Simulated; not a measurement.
# SnSe2 under a change: biaxial strain −0.50 %, plane normal [001], relaxed out of plane

Base system: SnSe$_{2}$ in the CdI2 type structure (space group P-3m1, No. 164; a = 3.840 Å, c = 6.007 Å; layered, stacked along the Cartesian z axis). Axes: x lies along a and z along c of the hexagonal cell.

Now apply this change: biaxial strain −0.50 %, plane normal [001], relaxed out of plane (Cartesian); in-plane vectors clamped, the third vector and the atoms free.

The values are results of PBE-D3(BJ) (plane waves to 420 eV, PAW, spin-orbit coupling left out), not measurements. Γ-centred 10×10×6 mesh, Fermi–Dirac width 0.05 eV.

```csv
quantity,base,changed,shift
space group,P-3m1 (No. 164),P-3m1 (No. 164),–
shortest interatomic distance,2.730 Å,2.725 Å,-0.005 Å
"pressure (mean of the normal stresses, compression positive)",0.00 GPa,0.38 GPa,+0.38 GPa
band gap,0.36 eV,0.41 eV,+0.05 eV
gap character,"indirect, K–Γ (79 % along) → k = (0, 0.400, 1/3) in the run's primitive reciprocal basis","indirect, K–Γ (79 % along) → k = (0, 0.400, -1/3) in the run's primitive reciprocal basis",–
smallest direct gap,0.82 eV,0.94 eV,+0.12 eV
out-of-plane strain,–,+0.57 %,–
mean in-plane stress (compression positive),–,+0.6 GPa,–
```

Final structure (turned so that z lies along the plane normal):

```
CELL_PARAMETERS angstrom
      3.82098     0.00000     0.00000
      1.91049     3.30906     0.00000
      0.00000     0.00000     6.04075
ATOMIC_POSITIONS crystal
  Sn 0.00000 0.00000 0.00000
  Se 0.33333 0.33333 0.26483
  Se 0.66667 0.66667 0.73517
```

No phonon test of stability was made.

The program is a code for electronic structure.
